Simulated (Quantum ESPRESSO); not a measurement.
# Worked example: self-consistent single point of Li2H2Pd (I4/mmm, 5 atoms in the cell) in Quantum ESPRESSO

Method: PBEsol, GBRV 1.5 ultrasoft (PBESOL) pseudopotentials (plane waves; Quantum ESPRESSO 7.5).

This input was run:

```fortran
&CONTROL
  calculation = 'scf',
  prefix = 'pwscf',
  outdir = './tmp/',
  pseudo_dir = './',
  tprnfor = .true.,
  tstress = .true.,
/
&SYSTEM
  ibrav = 0,
  nat = 5,
  ntyp = 3,
  ecutwfc = 40,
  ecutrho = 320,
  occupations = 'smearing',
  smearing = 'gauss',
  degauss = 0.019992,
/
&ELECTRONS
  conv_thr = 1e-10,
/
ATOMIC_SPECIES
Li     6.9400  li_pbesol_v1.4.uspp.F.UPF
H      1.0080  h_pbesol_v1.4.uspp.F.UPF
Pd   106.4200  pd_pbesol_v1.4.uspp.F.UPF
ATOMIC_POSITIONS {alat}
Li    0.0000000000    0.0000000000    1.1874058636
Li    0.0000000000    0.0000000000    0.6530483788
H     0.0000000000    0.0000000000    1.5398344465
H     0.0000000000    0.0000000000    0.3006197959
Pd    0.0000000000    0.0000000000    0.0000000000
K_POINTS {automatic}
10 10 10  0 0 0
CELL_PARAMETERS {angstrom}
  -1.5394300000     1.5394300000     5.1187750000
   1.5394300000    -1.5394300000     5.1187750000
   1.5394300000     1.5394300000    -5.1187750000
```

Output (repeated stretches shortened):

```
     Message from routine setup:
     using ibrav=0 with symmetry is DISCOURAGED, use correct ibrav instead
     G-vector sticks info
     --------------------
     sticks:   dense  smooth     PW     G-vecs:    dense   smooth      PW
     Sum        2021    1019    399                31675    11227    2745

     bravais-lattice index     =            0
     lattice parameter (alat)  =      10.5116  a.u.
     unit-cell volume          =     327.4481 (a.u.)^3
     number of atoms/cell      =            5
     number of atomic types    =            3
     number of electrons       =        24.00
     number of Kohn-Sham states=           16
     kinetic-energy cutoff     =      40.0000  Ry
     charge density cutoff     =     320.0000  Ry
     scf convergence threshold =      1.0E-10
     mixing beta               =       0.7000
     number of iterations used =            8  plain     mixing
     Exchange-correlation= SLA  PW   PSX  PSC
                           (   1   4  10   8   0   0   0)

     crystal axes: (cart. coord. in units of alat)
               a(1) = (  -0.276751   0.276751   0.920227 )
               a(2) = (   0.276751  -0.276751   0.920227 )
               a(3) = (   0.276751   0.276751  -0.920227 )

     reciprocal axes: (cart. coord. in units 2 pi/alat)
               b(1) = (  0.000000  1.806679  0.543344 )
               b(2) = (  1.806679  0.000000  0.543344 )
               b(3) = (  1.806679  1.806679  0.000000 )

     ./li_pbesol_v1.4.uspp.F.UPF
     Pseudo is Ultrasoft, Zval =  3.0
     Using radial grid of  751 points,  5 beta functions with:
     Q(r) pseudized with 10 coefficients,  rinner =    1.150   1.150   1.150

     ./h_pbesol_v1.4.uspp.F.UPF
     Pseudo is Ultrasoft, Zval =  1.0
     Using radial grid of  615 points,  2 beta functions with:
     Q(r) pseudized with  8 coefficients,  rinner =    0.700

     ./pd_pbesol_v1.4.uspp.F.UPF
     Pseudo is Ultrasoft + core correction, Zval = 16.0
     Using radial grid of  887 points,  6 beta functions with:
     Q(r) pseudized with  8 coefficients,  rinner =    1.130   1.130   1.130
                                                       1.130   1.130

     atomic species   valence    mass     pseudopotential
     Li                3.00     6.94000     Li( 1.00)
     H                 1.00     1.00800     H ( 1.00)
     Pd               16.00   106.42000     Pd( 1.00)

     16 Sym. Ops., with inversion, found

   Cartesian axes

     site n.     atom                  positions (alat units)
         1        Li     tau(   1) = (   0.0000000   0.0000000   1.1874059  )
         2        Li     tau(   2) = (   0.0000000   0.0000000   0.6530484  )
         3        H      tau(   3) = (   0.0000000   0.0000000   1.5398344  )
         4        H      tau(   4) = (   0.0000000   0.0000000   0.3006198  )
         5        Pd     tau(   5) = (   0.0000000   0.0000000   0.0000000  )

     number of k points=   102  Gaussian smearing, width (Ry)=  0.0200

     Number of k-points >= 100: set verbosity='high' to print them.

     Dense  grid:    31675 G-vectors     FFT dimensions: (  60,  60,  60)

     Smooth grid:    11227 G-vectors     FFT dimensions: (  45,  45,  45)

     Initial potential from superposition of free atoms

     starting charge      22.5984, renormalised to      24.0000

     negative rho (up, down):  7.747E-02 0.000E+00

     Self-consistent Calculation

     iteration #  1     ecut=    40.00 Ry     beta= 0.70
     Davidson diagonalization with overlap
     ethr =  1.00E-02,  avg # of iterations =  2.8

     negative rho (up, down):  7.156E-02 0.000E+00

     total energy              =    -216.57435832 Ry
     estimated scf accuracy    <      18.99334632 Ry

     iteration #  2     ecut=    40.00 Ry     beta= 0.70
     Davidson diagonalization with overlap
     ethr =  1.00E-02,  avg # of iterations =  5.2

     negative rho (up, down):  7.553E-02 0.000E+00

     total energy              =    -228.74332453 Ry
     estimated scf accuracy    <      31.58317768 Ry

     iteration #  3     ecut=    40.00 Ry     beta= 0.70
     Davidson diagonalization with overlap
     ethr =  1.00E-02,  avg # of iterations =  3.3

     negative rho (up, down):  7.725E-02 0.000E+00

     total energy              =    -230.14637715 Ry
     estimated scf accuracy    <       4.28118093 Ry

   [... 16 blocks of this kind left out ...]

     iteration # 20     ecut=    40.00 Ry     beta= 0.70
     Davidson diagonalization with overlap
     ethr =  1.52E-12,  avg # of iterations =  1.6

     negative rho (up, down):  7.680E-02 0.000E+00

     total energy              =    -229.84119285 Ry
     estimated scf accuracy    <          2.7E-10 Ry

     iteration # 21     ecut=    40.00 Ry     beta= 0.70
     Davidson diagonalization with overlap
     ethr =  1.14E-12,  avg # of iterations =  2.0

     negative rho (up, down):  7.680E-02 0.000E+00

     End of self-consistent calculation

     Number of k-points >= 100: set verbosity='high' to print the bands.

     the Fermi energy is     7.2788 ev

!    total energy              =    -229.84119285 Ry
     estimated scf accuracy    <          6.0E-12 Ry
     smearing contrib. (-TS)   =      -0.00138028 Ry
     internal energy E=F+TS    =    -229.83981257 Ry

     The total energy is F=E-TS. E is the sum of the following terms:
     one-electron contribution =    -136.21017164 Ry
     hartree contribution      =      74.94951418 Ry
     xc contribution           =     -39.23440167 Ry
     ewald contribution        =    -129.34475344 Ry

     convergence has been achieved in  21 iterations

     negative rho (up, down):  7.680E-02 0.000E+00

     Forces acting on atoms (cartesian axes, Ry/au):

     atom    1 type  1   force =     0.00000000    0.00000000    0.00118275
     atom    2 type  1   force =     0.00000000    0.00000000   -0.00118275
     atom    3 type  2   force =     0.00000000    0.00000000    0.00024477
     atom    4 type  2   force =     0.00000000    0.00000000   -0.00024477
     atom    5 type  3   force =    -0.00000000   -0.00000000    0.00000000

     Total force =     0.001708     Total SCF correction =     0.000001

     negative rho (up, down):  7.680E-02 0.000E+00
          total   stress  (Ry/bohr**3)                   (kbar)     P=       -5.45
  -0.00005095   0.00000000   0.00000000           -7.49        0.00        0.00
   0.00000000  -0.00005095   0.00000000            0.00       -7.49        0.00
   0.00000000   0.00000000  -0.00000922            0.00        0.00       -1.36

   JOB DONE.
```

The run converged in 21 iterations.

The starting cell comes from a database of computed structures (which also holds hypothetical and non-ambient phases and stackings), without a prior relaxation at this level. Spin polarisation is off.

Cost on one core of a shared machine: roughly 4 min.
